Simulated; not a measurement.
Starting geometry of a relaxation of a model of amorphous Si40O50N20 on silicon (001), as a relaxation without the moments of this run left it. It is a model cell: composition and starting density were chosen by hand.

```xyz
182
Lattice="10.9400 0.0000 0.0000 0.0000 10.9400 0.0000 0.0000 0.0000 25.1958" Properties=species:S:1:pos:R:3 pbc="T T T"
Si     1.6379     1.9956     0.4718
Si     3.5873     3.4213     0.3881
Si     0.9962     7.1189    25.1325
Si     4.3791    10.0796     0.0985
Si     6.1004     0.8243    25.1388
Si     9.8360     4.1955    25.0259
Si     7.1993     7.0149     0.3122
Si     9.3566     9.5082     0.4827
Si    10.6888     2.7303     1.5747
Si     2.6945     0.1044     1.4557
Si    10.9359     8.2392     1.7069
Si     2.6050     5.1854     1.5013
Si     5.4846     2.5829     1.3949
Si     7.8507     0.0126     1.4391
Si     5.3787     8.2393     1.2988
Si     8.5208     5.4794     1.5032
Si     1.1592     4.0537     2.9730
Si     4.0711     1.3619     2.9031
Si     1.3911     9.6592     2.8811
Si     3.9638     6.8087     2.6286
Si     6.9006     4.0734     2.6620
Si     9.3838     1.2820     2.8218
Si     6.6644     9.5094     2.8712
Si     9.6182     6.8472     3.0513
Si    10.8511    10.9322     4.1998
Si     2.6209     2.6848     4.2391
Si    10.9332     5.4718     4.4093
Si     2.7371     8.1866     4.1852
Si     5.3820    10.8895     4.2769
Si     8.1220     2.7008     4.2026
Si     5.4151     5.4402     3.9631
Si     8.1505     8.2381     4.2393
Si     1.3106     1.2636     5.6304
Si     4.0863     4.0982     5.4290
Si     1.3954     6.8711     5.6684
Si     4.0568     9.5091     5.6410
Si     6.8135     1.2765     5.5922
Si     9.5168     4.0329     5.6116
Si     6.7429     6.7878     5.4257
Si     9.5371     9.6012     5.6288
Si    10.8694     2.6140     6.9627
Si     2.6641    10.8033     7.0570
Si    10.9157     8.2473     6.9922
Si     2.8481     5.4698     6.9166
Si     5.3773     2.6621     6.7944
Si     8.1872    10.9134     7.0799
Si     5.5056     8.1543     6.9107
Si     8.0600     5.4292     6.8100
Si     1.4490     3.9858     8.1110
Si     4.1105     1.3203     8.2701
Si     1.3444     9.4430     8.5519
Si     4.2407     6.8110     8.3319
Si     6.7484     3.9963     8.1105
Si     9.4955     1.3800     8.4891
Si     6.8417     9.4271     8.4164
Si     9.3951     6.8586     8.1374
Si    10.8611    10.9314     9.8772
Si     2.7363     2.6984     9.6125
Si     0.0450     5.4986     9.1061
Si     3.0234     8.1175     9.8687
Si     5.4937    10.8891     9.6998
Si     8.2852     3.0975     9.6126
Si     5.5872     5.3537     9.5960
Si     8.1547     7.9986     9.8901
Si     1.6018     1.1984    11.0398
Si     4.2339     3.9378    10.9327
Si     0.9457     6.6626    10.8670
Si     3.8768     9.9213    11.0858
Si     6.8302     2.1928    11.2521
Si     9.7237     4.7843    10.9085
Si     7.5399     5.8751    10.9076
Si     9.9051     9.1039    11.0920
Si     9.4542     1.2258    20.5353
Si     3.3565    10.0082    16.6771
Si     4.3697     7.4989    21.4202
Si     2.0604     7.8626    15.1127
Si    10.5149     9.5245    19.3803
Si     2.3990     9.2066    23.2132
Si    10.8350     2.8704    13.0198
Si    10.4799    10.3252    22.9363
Si     7.1553     4.5736    18.3971
Si     3.7094     7.3861    17.6495
Si     3.9660     5.2420    19.6584
Si     1.3585     4.0493    24.1186
Si     4.6133     1.3414    15.4707
Si     7.3265     2.2032    19.6216
Si     6.5562     3.9444    15.7040
Si     0.4496     5.7780    13.6268
Si     7.7252     5.2341    23.1417
Si     3.2575     6.2032    12.6623
Si     5.8552     9.2625    20.6163
Si     6.0803    10.8537    17.8355
Si     9.9396     6.1378    21.0080
Si     4.6097     9.6698    14.0833
Si     3.1246     3.3799    22.3191
Si    10.1008     8.3648    14.1700
Si     0.4519     3.3954    15.7528
Si     1.8708     1.6413    16.5126
Si     7.3386     8.6828    18.0744
Si     0.8907     7.4665    17.9825
Si     8.5364    10.5307    15.8415
Si     6.1396     5.6482    13.7864
Si     1.7409     3.8990    18.2731
Si     7.1007     8.0915    15.2690
Si     9.3993     7.6129    23.3833
Si     0.1769     3.9757    21.0362
Si     1.7023     7.6607    20.4283
Si     5.4098     1.2753    22.0248
Si     5.7024     4.0400    20.9438
Si     8.6625     8.1075    19.9375
Si     8.2759     2.0500    14.1345
Si     0.3948     9.9215    16.3761
O      4.6269     0.3804    14.1426
O      1.0104     4.2477    19.6425
O      3.1417     2.0794    15.5868
O      0.9976     9.1697    20.1779
O      0.8341     4.4319    16.9720
O      6.9066     5.3250    12.3755
O      7.8358     0.6459    14.8684
O      9.7805     0.5167    22.0201
O      9.8145     8.8903    22.4705
O      5.3254     2.8361    11.5116
O      9.8306     3.4132    11.8882
O      3.4129     4.6019    12.2471
O      6.0774     9.1671    14.6497
O     10.2221     0.2110    19.4378
O      1.1422     2.0163    12.4311
O      2.0380     8.1646    24.3963
O      9.6732     9.0828    12.7799
O      8.5279     4.0091    23.9055
O      7.4232     8.6670    20.9659
O      5.5824    10.7279    21.3451
O      8.0455     3.3566    15.1018
O      7.2052     6.7951    14.3661
O      3.4017     9.0506    17.9844
O      6.6009     0.6419    10.7396
O      8.6813     8.8988    15.1182
O     10.1782     6.7341    14.2826
O      0.3263     8.1915    10.9998
O      4.7160     6.4947    13.4138
O      6.6877     4.7197    22.0420
O      5.6751     2.5307    15.4731
O      9.9032     1.8707    13.9352
O      1.1804    10.2497    22.8799
O      3.8528     1.8429    22.1945
O      0.5605     6.7927    21.2535
O      6.1632     1.2262    23.5110
O      2.6965     0.0576    11.5430
O      3.8024     9.8837    23.6998
O      6.4683     1.3286    18.4881
O      8.4192     8.2102    24.6859
O     10.6854     6.9819    24.0921
O      2.7273     8.3639    21.7882
O      7.4569     2.0929    12.7646
O      1.9494     2.2876    18.0285
O     10.0816     0.0057    16.0946
O     10.2249     2.6579    20.6756
O     10.0604    10.4523    24.5087
O      4.4251     9.2641    12.5238
O      6.8069     6.1581    24.1585
O      6.9819     7.6319    16.8256
O      3.1785     4.6439    18.3251
N      3.4090     9.0215    15.1800
N      0.3687     4.1081    14.2189
N      0.5786     8.8801    14.9954
N      6.1900     2.3899    20.9473
N     10.9229     8.9583    17.7488
N      2.0401     7.2175    16.7429
N      3.2149     3.8680    23.9444
N      3.9771     4.2638    21.1076
N      8.8429     6.3476    22.4148
N      7.5520    10.1751    17.1300
N      1.5949     5.5439     0.0903
N      2.6400     6.9601    11.2017
N      5.6895     4.9209    19.4219
N      0.1394     5.6333    11.9818
N      1.3561     3.7553    22.3000
N      6.0041     9.4812    18.8880
N      1.8149    10.8760    16.6023
N      4.7026     0.1746    16.7821
N      3.3023     6.8909    19.9333
N      2.0074     6.5836    13.9013
```

These are PBE, scalar-relativistic without spin-orbit coupling (plane waves to 420 eV, PAW) values and carry that method's errors. Sampling: the zone centre alone; Fermi-Dirac width 0.01 eV; collinear spin, started from moments on atoms (at the end a net moment of 0.0 μB, with unpaired spins of both signs, a broken-symmetry state; no other order was tried). The cell may change along c alone.

Bonds are counted up to Si-Si 2.60 Å, Si-O 2.04 Å, Si-N 2.08 Å, O-O 1.58 Å, O-N 1.64 Å, N-N 1.70 Å. Two cations that share two anions don't count as bonded, nor two that share one unless they lie closer than Si-Si 2.38 Å.

Question: What does the relaxation do?

Answer: The energy falls by 2 meV/atom in 13 steps, and the largest force component goes from 0.16 to 0.027 eV/Å. The calculation finished and met its thresholds. The volume changes by -0.2 %, to 3008.1 Å³ (the energy change holds a step of up to some meV/atom where a fresh plane-wave basis is taken at the new cell). Stress components of up to 1.4 GPa stay. Mean coordination at one set of cut-offs (Si-Si bonds included; crystal and film together): Si 3.92 to 3.90, O 2.06 to 2.06, N 3.00 to 3.00.

Question: Which 6 atoms move most, and how (Å, apart from the cell's own change and a common shift)?

Answer: 
| atom | dx | dy | dz |
|---|---|---|---|
| Si97 | -0.29 | -0.01 | 0.13 |
| Si81 | -0.16 | -0.20 | -0.12 |
| Si98 | -0.10 | 0.05 | -0.06 |
| O115 | -0.06 | -0.03 | -0.07 |
| Si87 | -0.05 | -0.01 | -0.08 |
| O114 | 0.09 | 0.02 | -0.01 |
